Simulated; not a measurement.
Start from GaN in the wurtzite structure (space group P6_3mc, No. 186; a = 3.183 Å, c = 5.184 Å).

The other end (x = 1) is AlN in the wurtzite structure (space group P6_3mc, No. 186): 10.40 Å³/atom, gap 4.88 eV.

The values are results of r2SCAN, no spin-orbit coupling, not measurements.

Al replaces a fraction x of Ga; each row is one arrangement (x, atoms in the cell, starting space group or random), fully relaxed.

One change was made to it. Results:

The band gap rises by 1.17 eV (2.35 eV → 3.52 eV); the valence-band top at Γ (three highest levels, from the VBM) becomes 0.00, -0.01, -0.07 eV (base: 0.00, 0.00, -0.04 eV); the mean first-shell distances is Ga–N 1.945 Å (shortest bond in the end compound 1.946 Å), Al–N 1.895 Å (shortest bond in the end compound 1.888 Å).

Question: Name the change that was made.
A. x(Al) = 0.667, 12 atoms, Cm
B. x(Al) = 0.167, 12 atoms, P31m
C. x(Al) = 0.5, 12 atoms, Cm
D. x(Al) = 0.5, 12 atoms, P3m1

Answer: C, x(Al) = 0.5, 12 atoms, Cm. For comparison, the band gap in the other runs: x(Al) = 0.5, 12 atoms, P3m1 gives 3.28 eV; x(Al) = 0.667, 12 atoms, Cm gives 3.89 eV; x(Al) = 0.167, 12 atoms, P31m gives 2.75 eV.

These are small ordered cells, not random alloys; other orderings at the same x differ. Stability against distortions was not tested.
